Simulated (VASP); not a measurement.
**PbTe: shear stress against shear**

PbTe (rock salt, Fm-3m, 35.348 Å³/atom and stress up to 0.08 GPa in the relaxed cell, cube axes along x, y and z) under an engineering shear γ in the xy plane. PBE in VASP (plane waves, PAW), 480 eV, 8×8×8 Γ-centred mesh, Gaussian smearing 0.05 eV; ions are relaxed, or left where forces stay under 0.02 eV/Å, within the symmetry of each cell. Stress is positive for a compressed cell.

Here s stands for strain and y for shear stress.

```
strain (%)  shear stress (GPa)
----------  ------------------
0.00                      0.00
0.50                     -0.07
1.00                     -0.14
1.50                     -0.21
3.00                         ?
```

Fit y of the 4 rows that show it with a straight line. Means: s 0.75000, y -0.105. About the means, the sum of products is -0.17500 and the sum of squares of s is 1.2500; the slope is their ratio. Least squares gives y = 0.000 - 0.1400·s. Residuals (row less fit): 0.000, 0.000, 0.000, 0.000; standard error 0.000 (degrees of freedom: 2). The slope gives the elastic constant C44 ≈ 14 GPa. The stresses are rounded to 0.01 GPa, so only two figures hold, and the zero standard error does not measure the precision.

**Question.** Estimate the missing y (s = 3.00); what did the run itself give?

**Answer.** y = 0.000 - 0.1400 × 3.0 = -0.420 GPa. The calculation gives -0.42 GPa, which the fit meets to the printed digits. The row lies outside the fitted rows, so this is an extrapolation. The scatter of the fitted rows lies at the last printed digit.

Spin-orbit coupling is left out, which can shift these values for the heavy elements here. Rows are the converged runs of the series near zero and its far end, less any whose ions stayed unrelaxed beside relaxed ones; series whose fitted rows scatter by over a few per cent of the range, as at a crossing or softening among them, aren't shown in this form. Most that stay on the fit to the last digits aren't either.
